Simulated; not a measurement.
The reference is AlP in the zinc blende structure (space group F-43m, No. 216; a = 5.479 Å).

The other end (x = 1) is BP in the zinc blende structure (space group F-43m, No. 216): 11.67 Å³/atom, gap 1.41 eV.

Level of theory: DFT with r2SCAN, PAW potentials and a 500 eV plane-wave cutoff, scalar-relativistic without spin-orbit coupling.

B replaces a fraction x of Al; each row is one arrangement (x, atoms in the cell, starting space group or random), fully relaxed.

One change was made to it. Results:

```tsv
quantity	base	after
deviation of the volume from the linear (Vegard-type) interpolation	–	-0.3 %
mixing energy	–	+0.203 eV/atom
band gap	1.93 eV	1.27 eV
```

Question: Which of these changes matches the shifts?
A) x(B) = 0.75, 8 atoms, P-43m
B) x(B) = 0.25, 8 atoms, Amm2
C) x(B) = 0.333, 6 atoms, P3m1
D) x(B) = 0.5, 4 atoms, R3m
E) x(B) = 0.5, 8 atoms, I-42d

Answer: B, x(B) = 0.25, 8 atoms, Amm2. For comparison, the mixing energy in the other runs: x(B) = 0.333, 6 atoms, P3m1 gives +0.260 eV/atom; x(B) = 0.5, 4 atoms, R3m gives +0.317 eV/atom; x(B) = 0.5, 8 atoms, I-42d gives +176 meV/atom; x(B) = 0.75, 8 atoms, P-43m gives +0.272 eV/atom.

These are small ordered cells, not random alloys; other orderings at the same x differ. Whether these cells are dynamically stable was not tested.
